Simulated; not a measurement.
# How the volume per atom of AuBr (I4₁/amd, No. 141; start mp-570140; another space group than a measured phase of this formula) moves with the method

No measured value is used here.

```tsv
level (code)	value (Å³/atom)
LDA	25.78
PBE	32.50
PBEsol	___
PBE-D3(BJ)	28.04
PBE-D4	27.99
```

Problem. Fill in the missing entries.

Solution. 
- PBEsol, value (Å³/atom): 27.93

Density-functional levels without +SOC have no spin–orbit coupling. LDA, PBE, PBEsol, PBE-D3(BJ), PBE-D4: the relaxation could not lower the start's symmetry, so the cell can be a saddle point above a distorted one. The program's density-functional and Hartree–Fock values are scalar-relativistic unless marked +SOC, with PAW data made under PBE.

A start named mp-… is a Materials Project structure, which can be a computed phase never made.
